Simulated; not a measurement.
System: zinc-blende InN (metastable phase). Method: revPBE (plane waves, PAW).

Settings: plane-wave cutoff 520 eV, 24×24×24 k mesh, Fermi–Dirac smearing 0.05 eV, perturbation theory, scalar-relativistic PAW data made under PBE.

Computed at the level's own relaxed cell.

```cif
data_In4N4
_chemical_formula_sum 'In4 N4'
_space_group_name_H-M_alt 'F-43m'
_space_group_IT_number 216
_space_group_name_Hall 'F -4 2 3'
_cell_length_a 5.07949
_cell_length_b 5.07949
_cell_length_c 5.07949
_cell_angle_alpha 90.000
_cell_angle_beta 90.000
_cell_angle_gamma 90.000
loop_
_atom_site_label
_atom_site_type_symbol
_atom_site_symmetry_multiplicity
_atom_site_Wyckoff_symbol
_atom_site_fract_x
_atom_site_fract_y
_atom_site_fract_z
_atom_site_occupancy
In1 In 4 a 0.00000 0.00000 0.00000 1
N1 N 4 c 0.25000 0.25000 0.25000 1
```
(The calculation used a cell of 2 atoms; values per cell refer to that cell.)

Harmonic phonon frequencies (cm⁻¹; i marks an imaginary mode; at Γ without the LO shift):

```csv
q point,frequencies
Γ,___
X,113 113 218 478 478 530
L,___
W,124 145 191 485 500 519
```

**Question.** Complete the blanks.

**Answer.** 
- Γ, frequencies: 0 0 0 423 423 423
- L, frequencies: 81 81 213 447 447 535

No imaginary mode appears at these points.

Note: the solid has no gap at this level, which affects its response.

The program is a first-principles code.
